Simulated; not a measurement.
# What Sn vacancy, symmetric start does to CoSn

Base system: a 12-atom supercell of CoSn (space group P6/mmm, No. 191; a = 5.218 Å, c = 4.172 Å; non-magnetic) at its relaxed geometry.

Now apply this change: a neutral Sn vacancy on the 1a site (the Sn within the Co kagome plane, not the 2d Sn between the planes), symmetric start, atoms relaxed at fixed cell.

Calculations: PBEsol (plane waves to 420 eV, PAW, spin-orbit coupling left out). k-mesh 8×8×8 (Γ-centred); smearing 0.05 eV (Fermi–Dirac).

```yaml
pressure: -1.2 GPa (base 0.0 GPa)
largest_displacement_of_a_host_atom_from_its_site_in_the_perfect_cell: 0.07 Å
```

Other magnetic orders, which the real material may have, were not ruled out. The cell is small, so the values are those of an ordered compound at a high defect concentration; dilute-limit values will differ. The defect started on the symmetric site and kept its symmetry, so it may sit on a saddle. Starting moments died away, wholly or in part, for the base; another magnetic solution may exist. Spin-polarised in the final run: Sn vacancy; the other runs are not. The defect cell is spin-polarised and ends with 2.6 μB, a fractional moment that hangs on the mesh and smearing.

The program is an electronic-structure code.
